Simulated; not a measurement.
Partial pair distribution functions of a relaxed model of amorphous hafnia (Hf$_{20}$O$_{40}$), broadened by 0.06 Å; density 8.26 g/cm³. Level of theory: PBE, scalar-relativistic without spin-orbit coupling (plane waves to 420 eV, PAW).

Preparation: random packing, a CHGNet melt and quench, and a DFT relaxation. O atoms were pushed apart under 1.9 Å during the dynamics, to hinder bonds among them. The hot cell started wider than the set density and was brought back towards it in steps. It is the lowest in DFT energy of 4 quenches. It is a model cell: composition and starting density were chosen by hand, and all elements were melted together. No dispersion term was used. Its density started from a set value of 8.26 and ended at 8.26 g/cm³. Cooling (nominally 240 K/ps over its main leg) ran many orders faster than in experiment, which tends to leave more defects and strain. A cell of this size samples the disorder only roughly. The volume was held where the preparation left it, at a PBE pressure of -3.0 GPa (tension). Stress components on the final sampling reach 5.8 GPa.

```
r (Å)  g Hf-O  g Hf-Hf  g O-O
-----  ------  -------  -----
1.75     0.01     0.00   0.00
1.85     0.42     0.00   0.00
1.95     2.90     0.00   0.00
2.05     6.80     0.00   0.00
2.15     7.36     0.00   0.00
2.25     3.12     0.00   0.00
2.35     1.16     0.00   0.14
2.45     0.32     0.00   0.66
2.55     0.23     0.00   1.32
2.65     0.16     0.00   2.36
2.75     0.06     0.00   2.45
2.85     0.15     0.00   2.20
2.95     0.15     0.00   1.75
3.05     0.11     0.01   2.03
3.15     0.09     0.35   1.77
3.25     0.14     1.75   1.33
3.35     0.19     3.75   1.18
3.45     0.29     3.51   1.02
3.55     0.64     2.16   0.60
3.65     0.76     2.38   0.52
3.75     0.89     2.00   0.84
3.85     1.24     2.00   0.73
3.95     1.22     1.89   0.75
4.05     1.25     1.15   1.07
4.15     1.12     1.13   1.03
4.25     1.24     0.64   0.93
4.35     1.23     0.36   0.69
4.45     1.51     0.20   0.63
4.55     1.55     0.26   0.70
4.65     1.69     0.30   0.57
4.75     1.46     0.51   0.73
```

Within 2.70 Å each Hf has 6.05 O neighbours on average.
